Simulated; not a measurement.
## TlBr, response to strain

Base system: TlBr in the CsCl type structure (space group Pm-3m, No. 221; a = 3.915 Å). Axes: x, y, z lie along the cube axes.

Strains are applied to the cell and any free atomic positions relax.

Computed with PBEsol/PAW, without spin-orbit coupling.

Notes on the quantities. energy relative to the base: free energy F.

```csv
variant,energy relative to the base,band gap,smallest direct gap
base,0 meV/atom,1.59 eV,1.59 eV
uniaxial strain ε_zz = −2.50 %,+2.6 meV/atom,…,1.46 eV
uniaxial strain ε_zz = −1.00 %,+0.4 meV/atom,1.51 eV,…
uniaxial strain ε_zz = −0.50 %,+0.1 meV/atom,1.55 eV,1.56 eV
uniaxial strain ε_zz = +0.50 %,+0.1 meV/atom,1.58 eV,1.60 eV
uniaxial strain ε_zz = +1.00 %,+0.4 meV/atom,1.58 eV,…
uniaxial strain ε_zz = +1.50 %,…,1.57 eV,1.62 eV
uniaxial strain ε_zz = +2.00 %,+1.6 meV/atom,1.56 eV,1.63 eV
uniaxial strain ε_zz = +2.50 %,+2.5 meV/atom,1.56 eV,1.64 eV
uniaxial strain ε_zz = +3.00 %,+3.5 meV/atom,1.55 eV,1.64 eV
```

Problem. Some entries are withheld; estimate them.

Solution. 
- uniaxial strain ε_zz = −2.50 %, band gap: 1.38 eV
- uniaxial strain ε_zz = −1.00 %, smallest direct gap: 1.54 eV
- uniaxial strain ε_zz = +1.00 %, smallest direct gap: 1.61 eV
- uniaxial strain ε_zz = +1.50 %, energy relative to the base: +0.9 meV/atom

With Tl present, leaving out spin-orbit coupling can change the band edges. Whether these cells are dynamically stable was not tested.
